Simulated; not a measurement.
## Worked energetics: Si(100)-2x1:H with two SH

Si(100)-2x1:H with two SH, 5 layers, surface cell 7.7 x 15.3 Å, 2x1x1 k points. Calculation: PBE-D3(BJ) (plane waves to 420 eV, PAW). The slab states were run without spin polarisation. No Hubbard U. Energies are electronic; tops by NEB or saddle search, between relaxed ends that need not be the lowest states, on an unconverged cell and mesh. The saddle order is not shown.

Elementary step: the surface fragment of DMZ exchanges a second ligand with a neighbouring S-H group, starting from the surface left by an earlier step (DMZ exchanges a ligand with a surface S-H group and alkane forms), after CH4 has left.

Total energies of the cell in eV (only differences have meaning):

| state | energy (eV) |
|---|---|
| start | -31227.639 |
| top of the barrier | -31226.700 |
| end | -31228.636 |

Question: Work out the barrier, the reaction energy, the back barrier, the rate at 673 K and the temperature at which it reaches one per second, for an assumed prefactor of 1e13 per second.

Answer: Barrier = -31226.700 - (-31227.639) = 0.94 eV. Reaction energy = -31228.636 - (-31227.639) = -1.00 eV. Back barrier = -31226.700 - (-31228.636) = 1.94 eV.
With an assumed prefactor of 1e13 per second, the rate at 673 K (kT = 0.0580 eV) is 1e13 x exp(-0.94 / 0.0580) = about 10^6.0 per second, and it reaches one per second at T = 0.94 / (8.617e-5 x ln 1e13) = about 360 K. A hydrogen atom moves in this step, so zero-point energy and tunnelling, left out here, usually make it faster, above all at low temperature.

Here DMZ is dimethylzinc.
